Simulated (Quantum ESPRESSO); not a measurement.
**Sensitivity of a calculation on LaCuGe2 (Cmcm, 8 atoms in the cell) to its settings**

```yaml
crystal:
  lattice:
    - [2.19993, -8.62788, 0.00000]
    - [2.19993, 8.62788, 0.00000]
    - [0.00000, 0.00000, 4.23078]
  atoms:
    - { symbol: La, position: [0.89430, 0.10570, 0.25000] }
    - { symbol: La, position: [0.10570, 0.89430, 0.75000] }
    - { symbol: Cu, position: [0.67908, 0.32092, 0.25000] }
    - { symbol: Cu, position: [0.32092, 0.67908, 0.75000] }
    - { symbol: Ge, position: [0.54009, 0.45991, 0.25000] }
    - { symbol: Ge, position: [0.45991, 0.54009, 0.75000] }
    - { symbol: Ge, position: [0.24808, 0.75192, 0.25000] }
    - { symbol: Ge, position: [0.75192, 0.24808, 0.75000] }
```

Base run A: PBEsol, SSSP 1.1.2 efficiency (PBE) pseudopotentials (Quantum ESPRESSO), self-consistent single point.

Its settings: ecutwfc = 50 Ry; ecutrho = 400 Ry; occupations = smearing; smearing = mp; degauss = 0.0036749 Ry; input_dft = pbesol; potentials = {La: La.GGA-PBE-paw-v1.0.UPF, Cu: Cu_pbe_v1.2.uspp.F.UPF, Ge: ge_pbe_v1.4.uspp.F.UPF}; K_POINTS = automatic 5 5 5 0 0 0; conv_thr = 1e-10 Ry.

The starting cell comes from a database of computed structures (which also holds hypothetical and non-ambient phases and stackings), without a prior relaxation at this level. Spin polarisation is off.

ΔF is the free energy per atom less that of run A. 

Runs:
- B: conv_thr: 1e-10 Ry → 7.3e-12 Ry
- C: smearing: mp → cold; degauss: 0.0036749 Ry → 0.0147 Ry
- D: ecutwfc: 50 Ry → 45 Ry; ecutrho: 400 Ry → 360 Ry
- E: force_symmorphic: default → true
- F: tqr: default → true

```csv
run,ΔF (meV/atom),pressure (GPa),largest force (eV/Å),k-points
A,0.00,-2.65,0.066,27
B,0.00,-2.64,0.066,27
C,0.07,-2.72,0.043,27
D,5.8,-2.63,0.065,27
E,0.00,-2.65,0.066,39
F,0.00,-5.50,0.066,27
```

Run D against A: The free energy goes up by 5.8 meV/atom, the pressure moves little (-2.65 to -2.63 GPa) and the largest force hardly changes (0.066 to 0.065 eV/Å).

Run C against A: The free energy is nearly the same (within 1 meV/atom), the pressure hardly changes (-2.65 to -2.72 GPa) and the largest force goes from 0.066 to 0.043 eV/Å.

Run F against A: The free energy is nearly the same (within 1 meV/atom), the pressure goes from -2.65 to -5.50 GPa and the largest force stays at 0.066 eV/Å. The shift in pressure is a numerical artefact: tqr treats the augmentation charges in real space, and the code warned that their integrals on this grid were too far from their targets. The pressure of run A is the one to use.
